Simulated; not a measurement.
The starting structures come from a database of crystals and need not be the phases stable at ambient conditions.

By LDA and PBEsol, the system below comes out a metal.

```
CELL_PARAMETERS angstrom
      2.81246     0.00000     0.00000
      0.00000     4.86685     0.00000
      1.40623     0.00000     2.43566
ATOMIC_POSITIONS crystal
  Al 0.66667 0.25000 0.66667
  Al 0.33333 0.75000 0.33333
```

Space group of this cell: P6_3/mmc, hcp (Mg type). The cell is taken as given; by PBEsol its mean pressure is -1.3 GPa.

The current runs along the normal of the first two printed vectors, the (100) plane. All runs by the program, plane waves and PAW, without spin-orbit coupling; the base is PBEsol.

```
run                                                      mean pressure (GPa)  G/A, both spins (10¹⁵ S/m²)
-------------------------------------------------------  -------------------  ---------------------------
base                                                                    -1.3                         1.50
all lengths scaled by 0.98                                               3.7                            ?
all lengths scaled by 1.02                                              -5.1                            ?
lda in place of pbesol                                                  -3.0                         1.53
lengths across the current scaled by 0.98, ions clamped                  1.8                         1.54
lengths across the current scaled by 1.02, ions clamped                 -3.9                            ?
lengths along the current scaled by 0.97, ions clamped                   1.3                         1.47
lengths along the current scaled by 1.03, ions clamped                  -3.4                         1.55
```

**Question.** Complete the blanks.

**Answer.** 
- all lengths scaled by 0.98, G/A, both spins (10¹⁵ S/m²): 1.52
- all lengths scaled by 1.02, G/A, both spins (10¹⁵ S/m²): 1.51
- lengths across the current scaled by 1.02, ions clamped, G/A, both spins (10¹⁵ S/m²): 1.48
